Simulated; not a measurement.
**Cu: response to strain**

Start from Cu in the fcc (Cu type) structure (space group Fm-3m, No. 225; a = 3.564 Å; relaxed with 0.1 eV smearing). Axes: x, y, z lie along the cube axes.

Strains are applied to the cell and any free atomic positions relax.

Calculations: PBEsol (PAW, no spin-orbit coupling).

Candidates:
(a) tensor shear ε_xy = +1.43 %
(b) tensor shear ε_xy = +1.14 %
(c) tensor shear ε_xy = +0.86 %
(d) tensor shear ε_xy = +0.29 %

Notes on the quantities. energy relative to the base: free energy F.

Q: Order them by energy relative to the base, lowest first.

A: (d) tensor shear ε_xy = +0.29 % (+0.1 meV/atom), (c) tensor shear ε_xy = +0.86 % (+1.0 meV/atom), (b) tensor shear ε_xy = +1.14 % (+1.7 meV/atom), (a) tensor shear ε_xy = +1.43 % (+2.7 meV/atom)

Whether these cells are dynamically stable was not tested. All final runs are without spin polarisation.
